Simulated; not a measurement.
Step 2 of the relaxation of Cl on the Nb site in bcc Nb, charge 0: positions (Å) and forces (eV/Å). Calculation: PBE, PAW (plane waves to 420 eV). 4×4×4 shifted k-points, no spin polarisation. The relaxation began from host sites. No random moves were made, so the site's symmetry is held.

```
54
Lattice="9.9327 0.0000 0.0000 0.0000 9.9327 0.0000 0.0000 0.0000 9.9327" Properties=species:S:1:pos:R:3:forces:R:3 pbc="T T T"
Cl     0.0000     0.0000     0.0000    0.0000    0.0000    0.0000
Nb     1.6474     1.6474     1.6474   -0.0040   -0.0040   -0.0040
Nb     0.0000     0.0000     3.4385    0.0000    0.0000   -0.5147
Nb     1.6789     1.6789     4.9663   -0.0010   -0.0010    0.0000
Nb     0.0000     0.0000     6.4942    0.0000    0.0000    0.5147
Nb     1.6474     1.6474     8.2853   -0.0040   -0.0040    0.0040
Nb     0.0000     3.4385     0.0000    0.0000   -0.5147    0.0000
Nb     1.6789     4.9663     1.6789   -0.0010    0.0000   -0.0010
Nb     0.0000     3.2896     3.2896    0.0000    0.0388    0.0388
Nb     1.6744     4.9663     4.9663   -0.2530    0.0000    0.0000
Nb     0.0000     3.2896     6.6431    0.0000    0.0388   -0.0388
Nb     1.6789     4.9663     8.2538   -0.0010    0.0000    0.0010
Nb     0.0000     6.4942     0.0000    0.0000    0.5147    0.0000
Nb     1.6474     8.2853     1.6474   -0.0040    0.0040   -0.0040
Nb     0.0000     6.6431     3.2896    0.0000   -0.0388    0.0388
Nb     1.6789     8.2538     4.9663   -0.0010    0.0010    0.0000
Nb     0.0000     6.6431     6.6431    0.0000   -0.0388   -0.0388
Nb     1.6474     8.2853     8.2853   -0.0040    0.0040    0.0040
Nb     3.4385     0.0000     0.0000   -0.5147    0.0000    0.0000
Nb     4.9663     1.6789     1.6789    0.0000   -0.0010   -0.0010
Nb     3.2896     0.0000     3.2896    0.0388    0.0000    0.0388
Nb     4.9663     1.6744     4.9663    0.0000   -0.2530    0.0000
Nb     3.2896     0.0000     6.6431    0.0388    0.0000   -0.0388
Nb     4.9663     1.6789     8.2538    0.0000   -0.0010    0.0010
Nb     3.2896     3.2896     0.0000    0.0388    0.0388    0.0000
Nb     4.9663     4.9663     1.6744    0.0000    0.0000   -0.2530
Nb     3.3173     3.3173     3.3173   -0.1078   -0.1078   -0.1078
Nb     4.9663     4.9663     4.9663    0.0000    0.0000    0.0000
Nb     3.3173     3.3173     6.6154   -0.1078   -0.1078    0.1078
Nb     4.9663     4.9663     8.2583    0.0000    0.0000    0.2530
Nb     3.2896     6.6431     0.0000    0.0388   -0.0388    0.0000
Nb     4.9663     8.2538     1.6789    0.0000    0.0010   -0.0010
Nb     3.3173     6.6154     3.3173   -0.1078    0.1078   -0.1078
Nb     4.9663     8.2583     4.9663    0.0000    0.2530    0.0000
Nb     3.3173     6.6154     6.6154   -0.1078    0.1078    0.1078
Nb     4.9663     8.2538     8.2538    0.0000    0.0010    0.0010
Nb     6.4942     0.0000     0.0000    0.5147    0.0000    0.0000
Nb     8.2853     1.6474     1.6474    0.0040   -0.0040   -0.0040
Nb     6.6431     0.0000     3.2896   -0.0388    0.0000    0.0388
Nb     8.2538     1.6789     4.9663    0.0010   -0.0010    0.0000
Nb     6.6431     0.0000     6.6431   -0.0388    0.0000   -0.0388
Nb     8.2853     1.6474     8.2853    0.0040   -0.0040    0.0040
Nb     6.6431     3.2896     0.0000   -0.0388    0.0388    0.0000
Nb     8.2538     4.9663     1.6789    0.0010    0.0000   -0.0010
Nb     6.6154     3.3173     3.3173    0.1078   -0.1078   -0.1078
Nb     8.2583     4.9663     4.9663    0.2530    0.0000    0.0000
Nb     6.6154     3.3173     6.6154    0.1078   -0.1078    0.1078
Nb     8.2538     4.9663     8.2538    0.0010    0.0000    0.0010
Nb     6.6431     6.6431     0.0000   -0.0388   -0.0388    0.0000
Nb     8.2853     8.2853     1.6474    0.0040    0.0040   -0.0040
Nb     6.6154     6.6154     3.3173    0.1078    0.1078   -0.1078
Nb     8.2538     8.2538     4.9663    0.0010    0.0010    0.0000
Nb     6.6154     6.6154     6.6154    0.1078    0.1078    0.1078
Nb     8.2853     8.2853     8.2853    0.0040    0.0040    0.0040
```

The cell's energy here lies 0.14 eV above the relaxed end, reached after 4 steps.
